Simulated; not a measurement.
Troubleshooting the program: a failed run on TiNi (Pmma, 4 atoms in the cell). The aim is a self-consistent single point with DFT, PBEsol, plane waves, default PAW files made with PBE.

Cell that was meant: a = 4.1502 Å, b = 2.9010 Å, c = 4.6588 Å, α = 90.00°, β = 90.00°, γ = 90.00°.

Part of the input:

Input:
```yaml
    - { symbol: Ni, position_ang: [1.037548, 0.000000, 0.834060] }
    - { symbol: Ni, position_ang: [3.112643, 0.000000, 3.824712] }
basis:
  ecutwfc: 40
kpoints:
  mp_grid: { grid: [11, 15, 9], shift: [0.5, 0.5, 0.5] }
hamiltonian:
```

Log, with long lists cut:

```
Error: inconsistent input (basis.ecutwfc, kpoints): the smallest per-k basis holds n_pw = 26 plane waves (k-point 35, counted from 0 among those solved) but the deck needs at least 31 band(s) per channel, and no run solves more bands than the smallest per-k basis has plane waves; raise basis.ecutwfc until the smallest per-k basis, which caps the automatic band count, holds at least 31 plane waves
```

### Question
From the messages shown, name the fault and mend the input.

### Answer
The fault is this: a cutoff meant in Ry typed as a bare number, read as eV; here the program stops on it instead of giving results. To fix it, give the cutoff in eV, the unit in which the key reads a bare number. The 420 eV below is a sound cutoff for this run, not 40 Ry converted, which would be higher. The program stopped before any SCF iteration.

An input that runs soundly differs in these lines (not the only fix; some lines may just follow from the change or write a value another way):
```diff
-  ecutwfc: 40
+  ecutwfc: 420.0
```

With that input, the run converged in 7 iterations: free energy E − TS (on the zero of these files) -16559.2242 eV; Fermi level (on the code's own zero) 15.25 eV; pressure -9.83 GPa; largest force (vector length) 0.188 eV/Å (DFT, PBEsol, plane waves, default PAW files made with PBE).

On the sound input: the starting cell comes from a database of computed structures (which also holds hypothetical and non-ambient phases and stackings), without a prior relaxation at this level. Its lattice was rescaled by a random factor within 2.5 % of one. Spin polarisation is off. With a pressure of about -10 GPa the cell is away from its equilibrium volume at this level. The program's pressure includes its estimate of the finite-basis (Pulay) stress.
